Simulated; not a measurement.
Starting structure for OH on the 1x1 (10-10) surface of wurtzite GaN (cut with top plane Ga + N), one in a 2x1 cell, started at the site 'top Ga'.

Host crystal: wurtzite GaN, with a band gap (PBE, scalar-relativistic without spin-orbit coupling).

```yaml
crystal:
  lattice:
    - [6.43695, 0.00000, 0.00000]
    - [0.00000, 5.24310, 0.00000]
    - [0.00000, 0.00000, 28.50000]
  atoms:
    - { symbol: Ga, position: [0.25000, 0.02811, 0.34683] }
    - { symbol: Ga, position: [0.75000, 0.02811, 0.34683] }
    - { symbol: N, position: [0.25000, 0.37330, 0.33765] }
    - { symbol: N, position: [0.75000, 0.37330, 0.33765] }
    - { symbol: Ga, position: [0.00000, 0.49269, 0.36591] }
    - { symbol: Ga, position: [0.50000, 0.49269, 0.36591] }
    - { symbol: N, position: [0.00000, 0.86834, 0.36879] }
    - { symbol: N, position: [0.50000, 0.86834, 0.36879] }
    - { symbol: Ga, position: [0.00000, 0.00004, 0.43656] }
    - { symbol: Ga, position: [0.50000, 0.00004, 0.43656] }
    - { symbol: N, position: [0.00000, 0.37432, 0.43473] }
    - { symbol: N, position: [0.50000, 0.37432, 0.43473] }
    - { symbol: Ga, position: [0.25000, 0.49484, 0.46645] }
    - { symbol: Ga, position: [0.75000, 0.49484, 0.46645] }
    - { symbol: N, position: [0.25000, 0.87236, 0.46737] }
    - { symbol: N, position: [0.75000, 0.87236, 0.46737] }
    - { symbol: Ga, position: [0.25000, 0.99484, 0.53355] }
    - { symbol: Ga, position: [0.75000, 0.99484, 0.53355] }
    - { symbol: N, position: [0.25000, 0.37236, 0.53263] }
    - { symbol: N, position: [0.75000, 0.37236, 0.53263] }
    - { symbol: Ga, position: [0.00000, 0.50004, 0.56344] }
    - { symbol: Ga, position: [0.50000, 0.50004, 0.56344] }
    - { symbol: N, position: [0.00000, 0.87432, 0.56527] }
    - { symbol: N, position: [0.50000, 0.87432, 0.56527] }
    - { symbol: Ga, position: [0.00000, 0.99269, 0.63409] }
    - { symbol: Ga, position: [0.50000, 0.99269, 0.63409] }
    - { symbol: N, position: [0.00000, 0.36834, 0.63121] }
    - { symbol: N, position: [0.50000, 0.36834, 0.63121] }
    - { symbol: Ga, position: [0.25000, 0.52811, 0.65317] }
    - { symbol: Ga, position: [0.75000, 0.52811, 0.65317] }
    - { symbol: N, position: [0.25000, 0.87330, 0.66235] }
    - { symbol: N, position: [0.75000, 0.87330, 0.66235] }
    - { symbol: O, position: [0.25000, 0.52811, 0.71990] }
    - { symbol: H, position: [0.33544, 0.52811, 0.74797] }
```

Calculation: PBE (plane waves to 420 eV, PAW).

Slab: 34 atoms, 9.3 Å thick at the start under the adsorbate (thin: gaps and levels are the slab's own); k 3x4x1, smearing 0.01 eV, dipole-corrected; 16 atoms held, the rest relaxed; no symmetry held; spin-polarised, no spin-orbit, no U, no dispersion correction. Held atoms (counted from 1): 1, 2, 3, 4, 5, 6, 7, 8, 9, 10, 11, 12, 13, 14, 15, 16.

Task: Which atoms move most when this structure relaxes, how far, and what energy is gained?

Result: the energy falls by 1.10 eV. The run ends with a moment of 1.0 μB a cell. At the end it is bonded to Ga. In PBE it is, or lies within 0.03 eV of, the lowest of the starts that converged. Moves over a fifth of the largest (Å, atoms counted from 1):

| atom | Δx | Δy | Δz |
|---|---|---|---|
| O33 | -0.09 | -0.80 | 0.14 |
| H34 | -0.43 | -0.11 | -0.01 |
| Ga29 | -0.01 | -0.18 | 0.32 |
| N31 | 0.00 | -0.08 | -0.25 |

Path of the relaxation:

| step | E − E_final (eV) |
|---|---|
| 1 | 1.097 |
| 2 | 0.540 |
| 4 | 0.108 |
| 5 | 0.043 |
| 6 | 0.007 |
| 7 | 0.005 |
| 10 | 0.000 |
| 11 | 0.000 |
